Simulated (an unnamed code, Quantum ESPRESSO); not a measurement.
An unnamed-code input for a self-consistent single point of TcNi (P-6m2, 2 atoms in the cell) (DFT, LDA (PW92), plane waves, PAW files):

Unnamed-code input:
```yaml
# TcNi
crystal:
  lattice:
    - [2.591973, 0.000000, 0.000000]
    - [-1.295986, 2.244714, 0.000000]
    - [0.000000, 0.000000, 4.102493]
  atoms:
    - { symbol: Ni, position: [0.000000, 0.000000, 0.500000] }
    - { symbol: Tc, position: [0.666667, 0.333333, 0.000000] }
kpoints:
  mp_grid:
    grid: [19, 19, 11]
hamiltonian:
  xc: lda
  pseudopotentials:
    paw: { folder: ./paw }
    kind: paw
scf:
  occupations:
    method: fermi_dirac
    width: 0.1 eV
output:
  forces: true
  eigenvalues: true
  stress: true
```

Q: Translate this input to Quantum ESPRESSO.

A: This is the input that was run; spellings and numerical settings could be chosen otherwise.

```fortran
&control
  calculation = 'scf',
  prefix = 'TcNi',
  outdir = './tmp/',
  pseudo_dir = './',
  tprnfor = .true.,
  tstress = .true.,
/
&system
  ibrav = 4,
  celldm(1) = 4.89811859,
  celldm(3) = 1.5827685797,
  nat = 2,
  ntyp = 2,
  ecutwfc = 65,
  ecutrho = 390,
  occupations = 'smearing',
  smearing = 'fermi-dirac',
  degauss = 0.0073499,
/
&electrons
  conv_thr = 1e-10,
/
ATOMIC_SPECIES
Ni    58.6934  Ni.pz-n-kjpaw_psl.1.0.0.UPF
Tc    97.9072  Tc.pz-spn-kjpaw_psl.1.0.0.UPF
ATOMIC_POSITIONS bohr
Ni    0.00000000    0.00000000    3.87629410
Tc    2.44905929    1.41396504    0.00000000
K_POINTS automatic
19 19 11  0 0 0
```

Basis settings and potentials, where a program has them, do not carry over. This input uses DFT, LDA (PZ), plane waves, PSlibrary PAW (LDA) pseudopotentials. LDA parametrisations can differ slightly between programs. Both were run: pressure 2.57 GPa in the unnamed code and 3.03 in Quantum ESPRESSO. The unnamed code's pressure is the one without its finite-basis correction.

On Quantum ESPRESSO: the starting cell comes from a database of computed structures (which also holds hypothetical and non-ambient phases and stackings), without a prior relaxation at this level. Its lattice was rescaled by a random factor within 2.5 % of one. For this run, on top of that: lattice scaled by 0.98. Spin polarisation is off. With a pressure of about 3 GPa the cell is away from its equilibrium volume at this level.

On the unnamed code: the starting cell comes from a database of computed structures (which also holds hypothetical and non-ambient phases and stackings), without a prior relaxation at this level. Its lattice was rescaled by a random factor within 2.5 % of one. For this run, on top of that: lattice scaled by 0.98. Spin polarisation is off.
